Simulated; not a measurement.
# How far PBE and r2SCAN part for HgSe, biaxial strain −2.80 %, plane normal [001], relaxed out of plane

Take HgSe in the zinc blende structure (space group F-43m, No. 216; a = 6.2600 Å) as the base. Axes: x, y, z lie along the cube axes.

(Cell as relaxed with PBE.)

Levels (PAW): PBE (420 eV, no spin-orbit coupling); r2SCAN (500 eV, scalar-relativistic without spin-orbit coupling).

Each level relaxes its own structure.

```tsv
base	PBE	r2SCAN
volume per atom	30.66 Å³	29.55 Å³
lattice parameter a	626.0 pm	618.3 pm
band gap	zero	zero
```

It is then changed as follows: biaxial strain −2.80 %, plane normal [001], relaxed out of plane (Cartesian); in-plane vectors clamped, the third vector and the atoms free.

```json
[
 {"quantity": "volume per atom", "PBE": "30.12 Å³", "r2SCAN": "29.09 Å³"},
 {"quantity": "energy relative to the base (free energy F)", "PBE": "+5.7 meV/atom", "r2SCAN": "+5.4 meV/atom"},
 {"quantity": "pressure (mean of the normal stresses, compression positive)", "PBE": "0.7 GPa", "r2SCAN": "0.7 GPa"},
 {"quantity": "band gap", "PBE": "zero", "r2SCAN": "zero"}
]
```

PBE's volume per atom lies 1.03 Å³ above r2SCAN's (3.5 %); the two agree on the pressure and band gap. Neither level is exact; r2SCAN is the comparison here, not a measurement.

The k-meshes are Γ-centred, 13×13×13 for PBE and 9×9×9 for r2SCAN. With Hg present, leaving out spin-orbit coupling can change the band edges. Whether these cells are dynamically stable was not tested. The final runs are not spin-polarised. The zero or small gap of HgSe can change with the level of theory.
